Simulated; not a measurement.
C (Fd-3m) under hydrostatic pressure (compression positive): band gap by PBE, rigid bands (plane waves, PAW, scalar-relativistic). The unloaded cell, whose axes the loads refer to:

C is taken in the cubic space group Fd-3m, origin choice 1 (No. 227), the diamond structure, Pearson symbol cF8. Lattice parameters: a = b = c = 3.554 Å, α = β = γ = 90.00°. C on 8a is surrounded by 4 C at 1.539 Å (tetrahedral). (Neighbours: up to the widest gap in distance over summed covalent radii, below 1.35, at either atom.)
(The calculation used a cell of 2 atoms; values per cell refer to that cell.)

| hydrostatic pressure (compression positive) (GPa) | volume per atom (Å³) | band gap (eV) |
|---|---|---|
| -22 | 5.92 | 4.05 |
| -11 | 5.76 | 4.11 |
| 0 | 5.61 | 4.16 |
| 11 | 5.48 | ? |
| 22 | 5.36 | 4.26 |

Fit a straight line to band gap against the load over the rows given, and predict the row at 11 GPa.

The means are x̄ = -2.750 GPa and ȳ = 4.1450; Σ(x − x̄)(y − ȳ) = 5.005 and Σ(x − x̄)² = 1059, so the slope is 4.73 meV per GPa, and the rows given lie within 4.0 meV of the line. At 11 GPa the line gives 4.21 eV; the calculation gives 4.21 eV, the same within the resolution of the gaps.

With all rows, what volume deformation potential dE_g/d ln V follows?

A line through E_g against ln V has the slope -2.1 eV, so the gap opens under compression.

Spin-orbit coupling is left out. Stresses and pressures are the targets of the relaxation. Gaps are resolved to about 0.01 eV. The structure type is held at every load. Geometry: cell and atoms relaxed with PBEsol.
